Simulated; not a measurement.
L1₀ (CuAu-type) TiAl was calculated with LDA (PAW).

Numerical settings: plane-wave cutoff 520 eV, 22×22×16 k mesh (along the axes of the cell as run), Fermi–Dirac smearing 0.037 eV (set by the program), no spin polarisation, scalar-relativistic PAW data made under PBE.

Cell (measured lattice):

```
AlTi
1.0
    2.84163     0.00000     0.00000
    0.00000     2.84163     0.00000
    0.00000     0.00000     4.06542
Ti Al
1 1
Direct
  0.00000   0.00000   0.00000
  0.50000   0.50000   0.50000
```

Q: Predict the polycrystal shear modulus (Hill average), elastic constant C13, Poisson ratio, Voigt–Reuss–Hill bulk modulus, elastic constant C33 and elastic constant C44.

A: 
- polycrystal shear modulus (Hill average): 62.0 GPa
- elastic constant C13: 69.7 GPa
- Poisson ratio: 0.233
- Voigt–Reuss–Hill bulk modulus: 95.5 GPa
- elastic constant C33: 145 GPa
- elastic constant C44: 102 GPa

Measured, for comparison: elastic constant C13 75 GPa, elastic constant C33 183 GPa, elastic constant C44 109 GPa (0 K, extrapolated to 0 K, Ti-56 at.% Al crystal; axes of the face-centred tetragonal cell; as tabulated in Qi et al. (2023), arXiv:2305.11825). Computed (rounded) less measured: elastic constant C13 -7 %, elastic constant C33 -21 %, elastic constant C44 -6 %.

Note: the cell isn't this level's own, so it is under some stress, which shifts stiffness and frequencies.

Elastic constants are with the ions relaxed.

The result took very roughly 11 core-minutes.
